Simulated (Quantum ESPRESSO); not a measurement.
Quantum ESPRESSO run on K2H2C2O5 (C2/c, 22 atoms in the cell): self-consistent single point.

Computed with LDA (PZ), GBRV 1.5 ultrasoft (LDA) pseudopotentials (plane waves; Quantum ESPRESSO).

```
K2H2C2O5
1.0
    4.61667    -3.11821     0.00000
    4.61667     3.11821     0.00000
   -3.65620     0.00000    10.03116
K H C O
4 4 4 10
Direct
  0.29963   0.96289   0.13133
  0.70037   0.03711   0.86867
  0.03711   0.70037   0.36867
  0.96289   0.29963   0.63133
  0.63407   0.43901   0.19331
  0.36593   0.56099   0.80669
  0.56099   0.36593   0.30669
  0.43901   0.63407   0.69331
  0.91002   0.55842   0.05250
  0.08998   0.44158   0.94750
  0.44158   0.08998   0.44750
  0.55842   0.91002   0.55250
  0.85667   0.39383   0.09135
  0.14333   0.60617   0.90865
  0.60617   0.14333   0.40865
  0.39383   0.85667   0.59135
  0.83393   0.80393   0.09151
  0.16607   0.19607   0.90849
  0.19607   0.16607   0.40849
  0.80393   0.83393   0.59151
  0.50285   0.49715   0.25000
  0.49715   0.50285   0.75000
```

Reference input (self-consistent single point, DFT, LDA (PZ), plane waves, GBRV 1.5 ultrasoft (LDA) pseudopotentials): ecutwfc = 40 Ry; ecutrho = 200 Ry; occupations = smearing; smearing = gaussian; degauss = 0.00147 Ry; K_POINTS = automatic 5 5 3 0 0 0; conv_thr = 1e-09 Ry; mixing_beta = 0.3. This run's input differs from it in these lines:

```diff
@@ -19,3 +19,3 @@
 &ELECTRONS
-   conv_thr = 1.0d-9
+   conv_thr = 7.3e-05
    mixing_beta = 0.3
```

Output, abridged:

```
     Self-consistent Calculation

     iteration #  1     ecut=    40.00 Ry     beta= 0.30

     total energy              =    -601.90027437 Ry
     estimated scf accuracy    <       2.02033828 Ry

     iteration #  2     ecut=    40.00 Ry     beta= 0.30

     total energy              =    -602.21107999 Ry
     estimated scf accuracy    <       0.21661755 Ry

     iteration #  3     ecut=    40.00 Ry     beta= 0.30
     c_bands:  1 eigenvalues not converged

     total energy              =    -602.26073953 Ry
     estimated scf accuracy    <       0.07016964 Ry

   [... 2 blocks of this kind left out ...]

     iteration #  6     ecut=    40.00 Ry     beta= 0.30
     c_bands:  1 eigenvalues not converged
     c_bands:  1 eigenvalues not converged

     total energy              =    -602.26695825 Ry
     estimated scf accuracy    <       0.00054684 Ry

     iteration #  7     ecut=    40.00 Ry     beta= 0.30
     c_bands:  1 eigenvalues not converged
     End of self-consistent calculation

     the Fermi energy is     4.0646 ev

!    total energy              =    -602.26709723 Ry
     estimated scf accuracy    <       0.00005721 Ry
     smearing contrib. (-TS)   =      -0.00000000 Ry
     internal energy E=F+TS    =    -602.26709723 Ry

     convergence has been achieved in   7 iterations

     Forces acting on atoms (cartesian axes, Ry/au):

     atom    1 type  1   force =    -0.00351315    0.00196605   -0.00195203
     atom    2 type  1   force =     0.00351315   -0.00196605    0.00195203
     atom    3 type  1   force =     0.00351315    0.00196605    0.00195203
     atom    4 type  1   force =    -0.00351315   -0.00196605   -0.00195203
     atom    5 type  2   force =     0.02845522   -0.02316915   -0.02639400
   [... lines left out ...]

     Total force =     0.114357     Total SCF correction =     0.006333

          total   stress  (Ry/bohr**3)                   (kbar)     P=      -23.64
  -0.00017607   0.00000000  -0.00003897          -25.90        0.00       -5.73
   0.00000000  -0.00014530   0.00000000            0.00      -21.37        0.00
  -0.00003897   0.00000000  -0.00016064           -5.73        0.00      -23.63

   JOB DONE.
```

The run converged in 7 iterations. Against the reference run the free energy is nearly the same (within 1 meV/atom), the pressure goes from -2.85 to -2.36 GPa, the largest force moves little (1.209 to 1.213 eV/Å) and the gap on the mesh moves little (3.401 to 3.407 eV).

The starting cell comes from a database of computed structures (which also holds hypothetical and non-ambient phases and stackings), without a prior relaxation at this level. Its lattice was rescaled by a random factor within 2.5 % of one. Forces in this geometry exceed 1 eV/Å.

Cost on one core of a shared machine: roughly 7 min.
